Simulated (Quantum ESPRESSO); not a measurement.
Input and output of a self-consistent single point for HfO₂ (I4mm, 3 atoms in the cell) (Quantum ESPRESSO).

Level of theory: PBE, SSSP 1.1.2 efficiency (PBE) pseudopotentials (plane waves; Quantum ESPRESSO).

```
HfO2
1.0
    0.00000     2.53238     2.53238
    2.53238     0.00000     2.53238
    2.53238     2.53238     0.00000
Hf O
1 2
Direct
  0.00987   0.00987   0.99013
  0.25000   0.25000   0.25000
  0.75000   0.75000   0.75000
```

Reference input (self-consistent single point, DFT, PBE, plane waves, SSSP 1.1.2 efficiency (PBE) pseudopotentials): ecutwfc = 60 Ry; ecutrho = 480 Ry; occupations = smearing; smearing = fermi-dirac; degauss = 0.00147 Ry; potentials = {Hf: Hf-sp.oncvpsp.upf, O: O.pbe-n-kjpaw_psl.0.1.UPF}; K_POINTS = automatic 4 4 4 0 0 0; conv_thr = 1e-10 Ry; mixing_beta = 0.4. This run's input differs from it in these lines:

```diff
@@ -8,5 +8,3 @@
 &system
-  ibrav = 7,
-  celldm(1) = 6.7677255696,
-  celldm(3) = 1.414213562373,
+  ibrav = 0,
   nat = 3,
@@ -27,7 +25,11 @@
 ATOMIC_POSITIONS crystal
-Hf    0.0197440000   -0.0098720000   -0.0098720000
-O     0.5000000000   -0.2500000000    0.2500000000
-O     1.5000000000   -0.7500000000    0.7500000000
+Hf    0.0098720000    0.0098720000   -0.0098720000
+O     0.2500000000    0.2500000000    0.2500000000
+O     0.7500000000    0.7500000000    0.7500000000
 K_POINTS automatic
-4 4 4  0 0 0
+4 4 4  1 1 1
+CELL_PARAMETERS angstrom
+   0.0000000000     2.5323800000     2.5323800000
+   2.5323800000     0.0000000000     2.5323800000
+   2.5323800000     2.5323800000     0.0000000000
```

Output (repeated stretches shortened):

```
     Self-consistent Calculation

     iteration #  1     ecut=    60.00 Ry     beta= 0.40

     total energy              =    -196.33105566 Ry
     estimated scf accuracy    <       1.06742396 Ry

     iteration #  2     ecut=    60.00 Ry     beta= 0.40

     total energy              =    -196.61557019 Ry
     estimated scf accuracy    <       0.05154885 Ry

     iteration #  3     ecut=    60.00 Ry     beta= 0.40

     total energy              =    -196.62153699 Ry
     estimated scf accuracy    <       0.01536266 Ry

   [... 9 blocks of this kind left out ...]

     iteration # 13     ecut=    60.00 Ry     beta= 0.40

     total energy              =    -196.62554988 Ry
     estimated scf accuracy    <          1.2E-10 Ry

     iteration # 14     ecut=    60.00 Ry     beta= 0.40
     End of self-consistent calculation

     the Fermi energy is    13.4847 ev

!    total energy              =    -196.62554988 Ry
     estimated scf accuracy    <          1.6E-12 Ry
     smearing contrib. (-TS)   =       0.00000000 Ry
     internal energy E=F+TS    =    -196.62554988 Ry

     convergence has been achieved in  14 iterations

     Forces acting on atoms (cartesian axes, Ry/au):

     atom    1 type  1   force =     0.00000000    0.00000000   -0.01039102
     atom    2 type  2   force =     0.00000000    0.00000000    0.00519551
     atom    3 type  2   force =     0.00000000    0.00000000    0.00519551

     Total force =     0.012726     Total SCF correction =     0.000000

          total   stress  (Ry/bohr**3)                   (kbar)     P=       31.06
   0.00021113   0.00000000   0.00000000           31.06        0.00        0.00
  -0.00000000   0.00021113   0.00000000           -0.00       31.06        0.00
   0.00000000   0.00000000   0.00021115            0.00        0.00       31.06

   JOB DONE.
```

The run converged in 14 iterations. Against the reference run the free energy stays essentially unchanged (within 1 meV/atom), the pressure stays at 3.11 GPa, the largest force hardly changes (0.265 to 0.267 eV/Å) and the gap on the mesh goes from 3.822 to 4.451 eV.

The starting cell has typed, rounded lattice constants, without a prior relaxation at this level. Its lattice was rescaled by up to half a per cent. The structure is cubic fluorite-type HfO₂ with the Hf atom moved a little off its site on purpose, which lowers the symmetry to I4mm. Spin-orbit coupling is off. The shifted mesh holds neither Γ nor the zone-boundary point X, where cubic HfO₂ has its band edges, so the gap read on it is too wide.
